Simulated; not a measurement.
# Effect of holes 7.0×10^21 cm⁻³ on GaN

The parent structure is GaN (space group Pnma, No. 62; a = 6.065 Å, b = 3.295 Å, c = 5.409 Å).

One thing is altered: 0.757 holes added to each cell, a density of 7.0×10^21 cm⁻³, with a uniform compensating background at fixed cell and a 300 K Fermi–Dirac width.

Calculations: Kohn–Sham DFT with the PBE functional, run with PAW and 420 eV plane waves, no spin-orbit coupling and no spin polarisation (magnetism of the holes was not tested). Settings: 8×14×9 k-points, 0.0259 eV Fermi–Dirac smearing.

| quantity | base | changed | shift |
|---|---|---|---|
| gap between the host's bands | 1.61 eV | 1.86 eV | +0.25 eV |
| gap character | direct at Γ | direct at Γ | – |
| largest internal atomic displacement | – | 0.022 Å | – |
| Fermi level relative to the doped band's edge (positive inside the band; to 0.05 eV) | – | +0.40 eV | – |

Carriers are added with a uniform compensating background; total energy and stress of such cells depend on the potential's zero and are not compared. Relaxations can't break the symmetry they start with, and stability was not tested. This is a hypothetical structure of GaN, not its ambient-pressure one (wurtzite).
